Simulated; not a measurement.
# ZnS, response to strain

The reference is ZnS in the zinc blende structure (space group F-43m, No. 216).

```xyz
2
Lattice="0.0000 2.6783 2.6783 2.6783 0.0000 2.6783 2.6783 2.6783 0.0000" Properties=species:S:1:pos:R:3 pbc="T T T"
Zn     0.0000     0.0000     0.0000
S      1.3392     1.3392     1.3392
```

Cartesian axes are those of the cell as printed.

Strains are applied to the cell and any free atomic positions relax.

Calculations: Kohn–Sham DFT with the PBEsol functional, run with PAW and 420 eV plane waves, no spin-orbit coupling.

Candidates:
(a) uniaxial strain ε_zz = +1.00 %
(b) uniaxial strain ε_zz = −2.50 %
(c) uniaxial strain ε_zz = −2.00 %
(d) uniaxial strain ε_zz = +3.00 %

Notes on the quantities. energy relative to the base: free energy F.

Task: Order them by energy relative to the base, highest first.

Result: (d) uniaxial strain ε_zz = +3.00 % (+5.7 meV/atom), (b) uniaxial strain ε_zz = −2.50 % (+4.1 meV/atom), (c) uniaxial strain ε_zz = −2.00 % (+2.6 meV/atom), (a) uniaxial strain ε_zz = +1.00 % (+0.6 meV/atom)

No phonon test of stability was made.
